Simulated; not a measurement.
AlCr2C (P6₃/mmc, No. 194, 8 atoms in the cell; start mp-9956), treated with r²SCAN (PAW).

From the output:

```
Relaxation: its limit of steps is 80 (relax.max_steps)
Crystal: 8 atoms, lattice volume = 88.981 Å³
Basis set: ecut = 560 eV, 2713 PW (Γ), exchange–correlation on 72×72×300 points (27 copies of the dense FFT grid, shifted against one another)
Bands: 43, of which v1, the nominal top of the filled ones, is band 35 counted from 1 (34 counted from 0)
Symmetry: 24 space group operations
Space group: P63/mmc (ITA 194), of the structure as read, at distance tolerance 4.5e-5 Å
k-points: 244 of 3456
Initial density: superposition of atomic densities (chi_scale 0.1, normalization cell, long waves kept (reshape's long-wave potential 0.30 eV rms))
Functional: x = r2scan, c = r2scan; τ floored in thin density (d = 2e-4 eV/Å³)
SCF iter   1: F=—  HF=-15127.151982 eV  |F-HF|=—  |Δ(HF+E_count)|=         —  Δρ=2.64e-1  dr2=7.06e1  dr2_τ=2.28e0
SCF iter   2: F=—  HF=-15116.281082 eV  |F-HF|=—  |Δ(HF+E_count)|=    1.09e1  Δρ=9.78e-2  dr2=5.59e0  dr2_τ=1.07e0
  ...
SCF 1 converged in 10 iterations: F = -15115.482588 eV  dr2 = 9.32e-9
Crystal: 8 atoms, lattice volume = 88.981 Å³
Initial density: handed on by an earlier stage of this run
SCF 2 converged in 6 iterations: F = -15115.485815 eV  dr2 = 4.72e-7
Crystal: 8 atoms, lattice volume = 88.981 Å³
SCF 3 converged in 6 iterations: F = -15115.486467 eV  dr2 = 2.27e-7
Crystal: 8 atoms, lattice volume = 88.981 Å³
SCF iter   6: F=—  HF=-15115.486467 eV  |F-HF|=—  |Δ(HF+E_count)|=  6.73e-11  Δρ=1.50e-7  dr2=1.67e-11  dr2_τ=1.10e-12
SCF iter   7: F=-15115.486467 eV  HF=-15115.486467 eV  |F-HF|=5.46e-12  |Δ(HF+E_count)|=  5.46e-12  Δρ=2.54e-8  dr2=4.58e-13  dr2_τ=1.61e-14
SCF 4 converged in 7 iterations: F = -15115.486467 eV  dr2 = 4.58e-13
SCF converged after 7 iterations
Free energy (F): -15115.486467 eV
Internal energy: -15115.439899 eV  (E = F + TS)
E sigma→0 (E₀):  -15115.463183 eV
Fermi energy:    14.770700 eV
--- Forces (eV/Å), atoms counted from 1 ---
  atom   1  Al     0.00000000    -0.00000000     0.00000000
  atom   2  Al     0.00000000     0.00000000     0.00000000
  atom   3  Cr     0.00000000     0.00000000    -0.00079815
  atom   4  Cr     0.00000000    -0.00000000     0.00079815
  atom   5  Cr     0.00000000    -0.00000000    -0.00079815
  atom   6  Cr    -0.00000000     0.00000000     0.00079815
  atom   7  C     -0.00000000    -0.00000000     0.00000000
  atom   8  C      0.00000000    -0.00000000     0.00000000
--- Stress (GPa, compression-positive) ---
       -3.864603       0.000000       0.000000
        0.000000      -3.864603       0.000000
        0.000000       0.000000      -3.863414
  P = ⅓ Tr σ = -3.8642 GPa (-38.642 kbar)
```

### Question
Write an input file that could have produced this run (the log leaves some choices open).

### Answer
Several could match; the one computed here: 
Input:
```yaml
crystal:
  lattice:
    - [2.8418022304, 0.0, 0.0]
    - [-1.4209011152, 2.4610729241, 0.0]
    - [0.0, 0.0, 12.7226909732]
  atoms:
    - { symbol: Al, position: [0.6666666667, 0.3333333333, 0.25] }
    - { symbol: Al, position: [0.3333333333, 0.6666666667, 0.75] }
    - { symbol: Cr, position: [0.3333333333, 0.6666666667, 0.4154036594] }
    - { symbol: Cr, position: [0.6666666667, 0.3333333333, 0.5845963406] }
    - { symbol: Cr, position: [0.6666666667, 0.3333333333, 0.9154036594] }
    - { symbol: Cr, position: [0.3333333333, 0.6666666667, 0.0845963406] }
    - { symbol: C, position: [0.0, 0.0, 0.5] }
    - { symbol: C, position: [0.0, 0.0, 0.0] }
basis:
  ecutwfc: 560
  ecutrho_ratio: 4
  xc_grid: 3
kpoints:
  mp_grid: { grid: [24, 24, 6] }
hamiltonian:
  xc: r2scan
  dispersion: none
  pseudopotentials: { paw: { folder: ./paw }, kind: paw }
scf:
  occupations: { method: fermi_dirac, width: 0.05 }
output:
  forces: true
  stress: true
  eigenvalues: true
relax:
  f_tol: 0.004
  escape_saddle: false
  max_steps: 80
  cell: { stress_tol: 0.02, fix: [volume] }
```

The cell is one volume of an energy–volume scan, off the minimum. The run is without spin polarisation; magnetic order on Cr, which could lower the energy and change the stress, was not tried in it.

The PAW data were made under PBE.

Note: the relaxation could not lower the start's symmetry, so the cell can be a saddle point above a distorted one.

Computing time: around 4 core-minutes (rough).

A start named mp-… is a Materials Project structure, which need not be a measured phase.
